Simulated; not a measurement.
For ZnSnP2 (I-42d, No. 122; start mp-4175), PBE (PAW) gives:

```
Quantity                    Value
-------------------  ------------
lattice parameter a       5.703 Å
c axis length            11.435 Å
bulk modulus B0          65.1 GPa
cohesive energy      3.02 eV/atom
```

Task: What does r²SCAN (plane waves, PAW) give for the same quantities?

Result: 
- lattice constant a: 5.651 Å (falls by 0.9 %)
- lattice parameter c: 11.327 Å (falls by 0.9 %)
- bulk modulus: 73.4 GPa (rises by 13 %)
- cohesive energy: 3.15 eV/atom (grows by 0.13 eV/atom)

Changes are worked out from the printed values.

Unless a cell is named, each level is at its own relaxed cell (PBE 23.24, r²SCAN 22.61 Å³/atom).

Levels without +SOC leave out spin–orbit coupling, which shifts energies and cells of such heavy elements.

Caveats: the bulk modulus is −V dP/dV from two relaxed cells at ±2 % in volume (PBE, r²SCAN); the relaxation could not lower the start's symmetry, so the cell can be a saddle point above a distorted one (PBE, r²SCAN). The program's density-functional and Hartree–Fock values are scalar-relativistic unless marked +SOC, with PAW data made under PBE.

A start named mp-… is a Materials Project structure, which can be a computed phase never made.
